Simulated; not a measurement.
# A self-consistent single point of CoSi (P2_13, 8 atoms in the cell) with the unnamed code

Method of the run: PBE, PAW files (plane waves; the unnamed code).

Input:

Unnamed-code input:
```yaml
crystal:
  lattice:
    - [4.44097700, 0.00000000, 0.00000000]
    - [0.00000000, 4.44097700, 0.00000000]
    - [0.00000000, 0.00000000, 4.44097700]
  atoms:
    - { symbol: Co, position: [0.85410000, 0.64590000, 0.35410000] }
    - { symbol: Co, position: [0.64590000, 0.35410000, 0.85410000] }
    - { symbol: Co, position: [0.35410000, 0.85410000, 0.64590000] }
    - { symbol: Co, position: [0.14590000, 0.14590000, 0.14590000] }
    - { symbol: Si, position: [0.15654000, 0.34346000, 0.65654000] }
    - { symbol: Si, position: [0.34346000, 0.65654000, 0.15654000] }
    - { symbol: Si, position: [0.65654000, 0.15654000, 0.34346000] }
    - { symbol: Si, position: [0.84346000, 0.84346000, 0.84346000] }
basis:
  ecutwfc: 30.9 Ry
kpoints:
  mp_grid: { grid: [9, 9, 9] }
hamiltonian:
  xc: pbe
  pseudopotentials: { paw: { folder: ./paw }, kind: paw }
scf:
  occupations: { method: gaussian, width: 0.0073 Ry }
output:
  forces: true
  eigenvalues: true
  stress: true
```

Log, with long lists cut:

```
WARN dft: RAYON_NUM_THREADS=1 ignored (pool sized by the plan → 1); use --threads N
Pseudopotentials: kind: paw
Pseudopotential: Co, paw, valence charge 17
Pseudopotential: Si, paw, valence charge 4
Crystal: 8 atoms, lattice volume = 87.586 Å³
Basis set: ecut = 420.4159175005146 eV, 1743 PW (Γ), exchange–correlation on 60×60×60 points (8 copies of the dense FFT grid, shifted against one another)
Bands: 51, of which v1, the nominal top of the filled ones, is band 42 counted from 1 (41 counted from 0)
Symmetry: 12 space group operations
Space group: P213 (ITA 198), of the structure as read, at distance tolerance 4.4e-5 Å
k-points: 45 of 729 (time reversal used)
Initial density: superposition of atomic densities (chi_scale 0.1, normalization cell, long waves kept (reshape's long-wave potential 0.00 eV rms))
Initial wavefunctions: pseudopotential atomic-orbital guess
Eigensolver: davidson
Functional: x = pbe(κ = 0.804, μ = 0.2195149727645171), c = pbe(β = 0.06672455060314922)
SCF iter   1: F=—  HF=-23054.365533 eV  |F-HF|=—  |Δ(HF+E_count)|=         —  Δρ=1.14e-1  dr2=1.13e1  ethr=3.10e-3  ⟨swp⟩=6.7  Hψ=8864  notcnv=0  defer=4
all-band conjugate gradients solve this SCF's bands
preconditioner: auto → Kerker (q_TF=auto, 2.709 Å⁻¹)
SCF iter   2: F=—  HF=-23053.457155 eV  |F-HF|=—  |Δ(HF+E_count)|=   9.08e-1  Δρ=5.27e-2  dr2=3.20e0  ethr=3.10e-3  ⟨swp⟩=3.1  Hψ=4042  notcnv=0  defer=135
SCF iter   3: F=—  HF=-23052.756283 eV  |F-HF|=—  |Δ(HF+E_count)|=   7.01e-1  Δρ=1.77e-2  dr2=3.41e-1  ethr=3.10e-3  ⟨swp⟩=2.1  Hψ=3598  notcnv=0  defer=135
SCF iter   4: F=—  HF=-23052.707058 eV  |F-HF|=—  |Δ(HF+E_count)|=   4.92e-2  Δρ=6.39e-3  dr2=1.98e-2  ethr=4.05e-4  ⟨swp⟩=2.1  Hψ=2964  notcnv=0  defer=129
SCF iter   5: F=—  HF=-23052.706473 eV  |F-HF|=—  |Δ(HF+E_count)|=   5.85e-4  Δρ=1.58e-3  dr2=2.70e-3  ethr=2.36e-5  ⟨swp⟩=2.6  Hψ=3345  notcnv=0  defer=129
SCF iter   6: F=—  HF=-23052.705986 eV  |F-HF|=—  |Δ(HF+E_count)|=   4.88e-4  Δρ=2.90e-4  dr2=9.45e-5  ethr=3.22e-6  ⟨swp⟩=2.0  Hψ=2738  notcnv=0  defer=129
SCF iter   7: F=—  HF=-23052.706244 eV  |F-HF|=—  |Δ(HF+E_count)|=   2.59e-4  Δρ=5.00e-5  dr2=1.54e-6  ethr=1.13e-7  ⟨swp⟩=2.1  Hψ=3311  notcnv=0  defer=129
SCF iter   8: F=-23052.706244 eV  HF=-23052.706244 eV  |F-HF|=6.84e-8  |Δ(HF+E_count)|=   3.73e-7  Δρ=1.36e-5  dr2=9.53e-8  ethr=1.19e-10  ⟨swp⟩=10.0  Hψ=12127  notcnv=0
SCF 1 converged in 8 iterations: F = -23052.706244 eV  dr2 = 9.53e-8
SCF converged after 8 iterations
Free energy (F): -23052.706244 eV
Harris-Foulkes:  -23052.706244 eV  (|F-HF|=6.84e-8)
Internal energy: -23052.699738 eV  (E = F + TS)
E sigma→0 (E₀):  -23052.702991 eV
Entropy (-TS):   -0.006505 eV (-0.813 meV/atom)
Fermi energy:    16.546178 eV
--- Per-component energies (eV) ---
  E_band       = -957.283144
  E_kinetic    = 1365.431588
  E_local      = -13513.003540  (includes V_loc(G=0)·N_el)
  E_nonlocal   = 1838.928349
  E_hartree    = 6147.744171
  E_xc         = -606.452397
  E_vxc        = -682.042770  (∫ρ·V_xc dr)
  E_paw        = -8351.620777  (= ΣΔE_a)
  E_vpaw       = -2262.095439  (= ΣTr[D̂ρ^β])
  E_aug_tail   = 0.000104  (compensation charges beyond the density's cutoff)
  E_ewald      = -9933.727237
  E_smearing   = -0.006505  (= −TS)
  E_closure    = -0.000000  (closes the sum)
  Σ components = -23052.706244   (vs F -23052.706244, Δ=0.00e0)
--- Forces (eV/Å), atoms counted from 1 ---
  atom   1  Co     0.03621292    -0.03621292     0.03621292
  atom   2  Co    -0.03621292     0.03621292     0.03621292
  atom   3  Co     0.03621292     0.03621292    -0.03621292
  atom   4  Co    -0.03621292    -0.03621292    -0.03621292
  atom   5  Si     0.01829108    -0.01829108     0.01829108
  atom   6  Si    -0.01829108     0.01829108     0.01829108
  atom   7  Si     0.01829108     0.01829108    -0.01829108
  atom   8  Si    -0.01829108    -0.01829108    -0.01829108
  max |Σ_I F_I| component: 7.63e-17 eV/Å
--- Stress (GPa, compression-positive) ---
       -1.611939      -0.000000       0.000000
       -0.000000      -1.611939       0.000000
        0.000000       0.000000      -1.611939
  P = ⅓ Tr σ = -1.6119 GPa (-16.119 kbar)
  The stress holds the Pulay correction. Without it, at fixed plane waves, as pw.x and ABINIT print it: P = -1.7000 GPa
--- Band table (eV; the first three rows and the last of 45) ---
  k-point 0: bands = ["-78.2736", "-78.2626", "-78.2626", "-78.2626", "-41.6558", "-41.6558", "-41.6558", "-41.6161", "-41.5857", "-41.5857", "-41.5857", "-41.5504", "-41.5504", "-41.5357", "-41.5357", "-41.5357", "2.8887", "8.3647", "8.3647", [...]
  k-point 1: bands = ["-78.2734", "-78.2637", "-78.2625", "-78.2618", "-41.6591", "-41.6562", "-41.6514", "-41.6169", "-41.5909", "-41.5869", "-41.5794", "-41.5502", "-41.5493", "-41.5369", "-41.5365", "-41.5349", "2.9804", "7.6735", "8.4236", [...]
  k-point 2: bands = ["-78.2726", "-78.2651", "-78.2623", "-78.2614", "-41.6611", "-41.6573", "-41.6462", "-41.6195", "-41.5946", "-41.5896", "-41.5722", "-41.5495", "-41.5464", "-41.5389", "-41.5385", "-41.5348", "3.2531", "6.8205", "8.5966", [...]
  k-point 44: bands = ["-78.2663", "-78.2661", "-78.2646", "-78.2645", "-41.6517", "-41.6511", "-41.6469", "-41.6461", "-41.5829", "-41.5819", "-41.5755", "-41.5744", "-41.5365", "-41.5361", "-41.5335", "-41.5331", "6.6337", "6.8454", "7.2870", [...]
```

The run converged in 8 iterations.

The starting cell comes from a database of computed structures (which also holds hypothetical and non-ambient phases and stackings), without a prior relaxation at this level. Its lattice was rescaled by a random factor within 2.5 % of one. Spin polarisation is off. The unnamed code's pressure includes its estimate of the finite-basis (Pulay) stress.
